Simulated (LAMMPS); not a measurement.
System: a melt made from Cu (fcc), 2048 atoms, at 750 K and 0 GPa, brought to that temperature within a few picoseconds.

Method: classical MD, pair style adp, file AlCu.adp, run in LAMMPS.

Task: Give probability per degree against angle (°) as the simulation yields it.

Result: State found: the melt has largely crystallised into a close-packed solid with defects, in which some atoms still move. The box was sized at 0 GPa and then held fixed for 60 ps, over which the pressure averaged about -2.2 GPa.
```
angle (°)  probability per degree, Cu-Cu-Cu
---------  --------------------------------
40.50                                0.0000
43.50                                0.0001
46.50                                0.0013
49.50                                0.0049
52.50                                0.0123
55.50                                0.0211
58.50                                0.0259
61.50                                0.0227
64.50                                0.0155
67.50                                0.0089
70.50                                0.0050
73.50                                0.0032
76.50                                0.0030
79.50                                0.0039
82.50                                0.0057
85.50                                0.0078
88.50                                0.0095
91.50                                0.0097
94.50                                0.0084
97.50                                0.0066
100.5                                0.0053
103.5                                0.0049
106.5                                0.0060
109.5                                0.0085
112.5                                0.0118
115.5                                0.0154
118.5                                0.0174
121.5                                0.0166
124.5                                0.0135
127.5                                0.0094
130.5                                0.0064
133.5                                0.0040
136.5                                0.0029
139.5                                0.0023
142.5                                0.0020
145.5                                0.0018
148.5                                0.0016
151.5                                0.0014
154.5                                0.0013
157.5                                0.0014
160.5                                0.0017
163.5                                0.0025
166.5                                0.0035
169.5                                0.0047
172.5                                0.0053
175.5                                0.0043
178.5                                0.0017
```

Caution: enthalpy drifts during the constant-pressure average: a transition or slow ageing; fluctuation values are void.
